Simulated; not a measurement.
## A computed series for AlSb: response to strain

Take AlSb in the zinc blende structure (space group F-43m, No. 216) as the base.

```
AlSb
1.0
    0.00000     3.11275     3.11275
    3.11275     0.00000     3.11275
    3.11275     3.11275     0.00000
Sb Al
1 1
Direct
  0.75000   0.75000   0.75000
  0.00000   0.00000   0.00000
```

Cartesian axes are those of the cell as printed.

Strains are applied to the cell and any free atomic positions relax; under biaxial strain the out-of-plane vector relaxes too.

Levels (PAW): PBE (420 eV, without spin-orbit coupling); r2SCAN (500 eV, scalar-relativistic without spin-orbit coupling); HSE06 (420 eV, no spin-orbit coupling); PBE+SOC (420 eV, with spin-orbit coupling).

Band gaps by level, all at the geometries relaxed with PBE:

```json
[
 {"case": "base", "PBE": "1.24 eV", "r2SCAN": "1.53 eV", "HSE06": "1.84 eV", "PBE+SOC": "1.03 eV"},
 {"case": "biaxial strain +4.28 %, plane normal [001], relaxed out of plane", "PBE": "0.68 eV", "r2SCAN": "0.94 eV", "HSE06": "1.23 eV", "PBE+SOC": "0.56 eV"},
 {"case": "isotropic strain −2.07 %", "PBE": "1.18 eV", "r2SCAN": "1.45 eV", "HSE06": "1.72 eV", "PBE+SOC": "0.97 eV"},
 {"case": "uniaxial strain ε_yy = −1.06 %", "PBE": "1.18 eV", "r2SCAN": "1.44 eV", "HSE06": "1.71 eV", "PBE+SOC": "0.99 eV"},
 {"case": "tensor shear ε_yz = +1.20 %", "PBE": "1.05 eV", "r2SCAN": "1.37 eV", "HSE06": "1.65 eV", "PBE+SOC": "0.88 eV"}
]
```

Single points use the geometry relaxed with PBE. HSE06 gaps are upper bounds (no full band path). The spin-orbit shifts are approximate. Spin-orbit coupling, missing from the scalar runs, can matter with Sb. Whether these cells are dynamically stable was not tested.
